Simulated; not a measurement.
Cell and atoms of amorphous silicon carbide (Si$_{24}$C$_{40}$): The frame is taken from the quench, at a set temperature of 300 K (mean kinetic temperature of the stretch 428 K), run with the CHGNet potential and a short-range wall. The volume is set by the preparation, not predicted. It is a model cell: composition and starting density were chosen by hand, and all elements were melted together. The stretch lasted under a few ps.

```
CELL_PARAMETERS angstrom
      8.62484     0.00000     0.00000
      0.00000     8.62484     0.00000
      0.00000     0.00000     8.62484
ATOMIC_POSITIONS crystal
  Si 0.68826 0.42687 0.63913
  Si 0.63440 0.72942 0.83547
  Si 0.81673 0.93830 0.07296
  Si 0.57603 0.69128 0.25230
  Si 0.85218 0.50188 0.07169
  Si 0.97882 0.91318 0.75905
  Si 0.67179 0.72506 0.58357
  Si 0.99924 0.34900 0.81514
  Si 0.44272 0.06719 0.57502
  Si 0.53719 0.05141 0.31862
  Si 0.36741 0.71142 0.59759
  Si 0.29305 0.83557 0.18974
  Si 0.05027 0.76163 0.14954
  Si 0.61678 0.35639 0.16681
  Si 0.69805 0.00100 0.66355
  Si 0.16126 0.70465 0.91022
  Si 0.36566 0.37329 0.84681
  Si 0.57391 0.96707 0.93588
  Si 0.88619 0.55099 0.37694
  Si 0.04435 0.59525 0.64238
  Si 0.79082 0.18680 0.51674
  Si 0.13978 0.22886 0.44633
  Si 0.77663 0.89998 0.38496
  Si 0.41882 0.61999 0.93997
  C  0.25788 0.00921 0.92394
  C  0.54551 0.11434 0.77328
  C  0.85414 0.63325 0.90074
  C  0.15344 0.26031 0.22028
  C  0.32105 0.23352 0.19193
  C  0.24140 0.54327 0.60168
  C  0.34922 0.27080 0.52022
  C  0.37256 0.96544 0.04601
  C  0.85091 0.16018 0.26263
  C  0.87706 0.73878 0.47401
  C  0.89387 0.44330 0.56000
  C  0.45911 0.36201 0.41632
  C  0.16167 0.13718 0.96902
  C  0.39305 0.64301 0.16355
  C  0.84280 0.29617 0.98175
  C  0.37083 0.08136 0.18322
  C  0.51958 0.65251 0.46275
  C  0.70015 0.20983 0.31805
  C  0.17856 0.26563 0.87684
  C  0.06994 0.16409 0.10922
  C  0.13103 0.89934 0.51563
  C  0.65231 0.89384 0.21636
  C  0.56500 0.27621 0.84107
  C  0.90670 0.17653 0.10322
  C  0.02853 0.54861 0.21214
  C  0.15992 0.44598 0.20025
  C  0.67075 0.29002 0.96824
  C  0.19606 0.91452 0.79859
  C  0.84808 0.80722 0.90784
  C  0.01574 0.79232 0.57401
  C  0.96648 0.29180 0.58890
  C  0.72523 0.53290 0.23840
  C  0.40959 0.37223 0.25551
  C  0.27859 0.91431 0.62383
  C  0.91770 0.05285 0.38387
  C  0.07250 0.02861 0.43277
  C  0.00987 0.56688 0.84466
  C  0.30260 0.39373 0.63805
  C  0.54030 0.48424 0.49554
  C  0.30929 0.50398 0.21945
```

Method: PBE, scalar-relativistic without spin-orbit coupling (plane waves to 420 eV, PAW). Sampling: one k-point at (1/4, 1/4, 1/4); Fermi-Dirac width 0.05 eV; no spin polarisation.

Problem. What static pressure (without the ions' kinetic part) does the frame have on this sampling and cutoff?

Solution. 11.48 GPa

Problem. Give the forces on the atoms.

Solution. 
| atom | Fx | Fy | Fz |
|---|---|---|---|
| Si1 | -1.07 | -0.43 | 1.14 |
| Si2 | 0.33 | -0.76 | 0.47 |
| Si3 | -0.14 | 0.43 | 0.12 |
| Si4 | 0.80 | -0.69 | 0.60 |
| Si5 | 1.19 | 0.86 | 0.23 |
| Si6 | -2.00 | 0.84 | -0.40 |
| Si7 | 2.35 | 1.11 | 0.28 |
| Si8 | -0.81 | -1.26 | 0.28 |
| Si9 | -2.84 | 0.71 | 1.12 |
| Si10 | 0.15 | -0.15 | -0.83 |
| Si11 | -1.02 | 0.03 | 1.01 |
| Si12 | -0.04 | -0.23 | 0.97 |
| Si13 | -0.99 | 0.72 | 0.27 |
| Si14 | -1.00 | -0.27 | 1.97 |
| Si15 | 1.78 | -0.91 | 0.58 |
| Si16 | 1.22 | 0.59 | 0.03 |
| Si17 | 0.29 | -0.79 | -0.85 |
| Si18 | -1.51 | 1.61 | 0.72 |
| Si19 | -0.21 | -0.44 | -0.81 |
| Si20 | 0.17 | -0.51 | -1.97 |
| Si21 | 0.26 | 0.84 | 0.63 |
| Si22 | 0.42 | 0.08 | 0.25 |
| Si23 | 1.41 | -0.31 | 0.61 |
| Si24 | -0.97 | -0.58 | 0.36 |
| C25 | -0.31 | -1.00 | 1.91 |
| C26 | -0.11 | -0.50 | -0.52 |
| C27 | 0.92 | 0.93 | 0.86 |
| C28 | 1.54 | 3.12 | -0.68 |
| C29 | -1.49 | 0.29 | 2.03 |
| C30 | -0.53 | -0.55 | -0.46 |
| C31 | -0.45 | 0.05 | 0.34 |
| C32 | -0.17 | 1.97 | -1.15 |
| C33 | -0.64 | -0.10 | -0.18 |
| C34 | -0.95 | 0.87 | 0.27 |
| C35 | 0.76 | 2.19 | -1.06 |
| C36 | -1.90 | 1.08 | 2.08 |
| C37 | 0.53 | -0.50 | -0.54 |
| C38 | -1.18 | -0.25 | 0.01 |
| C39 | -0.10 | -0.45 | -0.09 |
| C40 | 2.57 | -0.91 | -0.81 |
| C41 | 0.68 | 0.02 | -1.35 |
| C42 | -0.15 | 0.30 | -1.64 |
| C43 | 0.37 | 1.18 | -0.12 |
| C44 | 0.46 | -0.02 | -0.50 |
| C45 | 0.45 | 2.07 | 0.05 |
| C46 | -0.41 | -1.50 | 1.18 |
| C47 | 0.00 | -0.96 | -1.26 |
| C48 | 0.02 | -0.66 | 0.47 |
| C49 | -0.44 | -0.39 | -1.56 |
| C50 | -0.13 | 0.84 | 0.98 |
| C51 | -0.13 | 0.70 | 1.18 |
| C52 | 0.47 | -0.10 | -0.45 |
| C53 | 1.10 | -2.35 | -0.68 |
| C54 | -1.09 | -1.02 | 0.06 |
| C55 | 1.70 | -0.36 | 0.92 |
| C56 | -1.90 | 0.46 | -1.12 |
| C57 | 1.61 | -1.88 | -1.97 |
| C58 | -1.36 | -0.83 | -0.31 |
| C59 | 0.43 | 0.16 | -1.96 |
| C60 | 1.55 | -0.83 | 0.67 |
| C61 | -1.96 | -0.70 | 0.07 |
| C62 | 2.36 | 0.58 | 0.46 |
| C63 | -0.73 | -0.87 | -0.59 |
| C64 | 0.81 | -0.60 | -1.31 |
(forces in eV/Å)
